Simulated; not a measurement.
## Cs: element substitutions

The reference is Cs in the bcc (W type) structure (space group Im-3m, No. 229; a = 6.157 Å).

Each row replaces one element on all its sites; cell and atoms are relaxed.

Levels (PAW, earlier PAW set): PBE (420 eV, no SOC); r2SCAN (500 eV, no SOC).

The base cell above is that of PBE; each level relaxes its own structures.

```
case     lattice parameter a, PBE  lattice parameter a, r2SCAN
-------  ------------------------  ---------------------------
Cs → Li                   3.435 Å                      3.476 Å
Cs → K                    5.281 Å                      5.353 Å
Cs → Rb                   5.671 Å                      5.743 Å
```

PBE lies below r2SCAN in every row, by 0.041 Å to 0.072 Å. They put the cases in the same order.

Whether these cells are dynamically stable was not tested. The final runs are not spin-polarised.
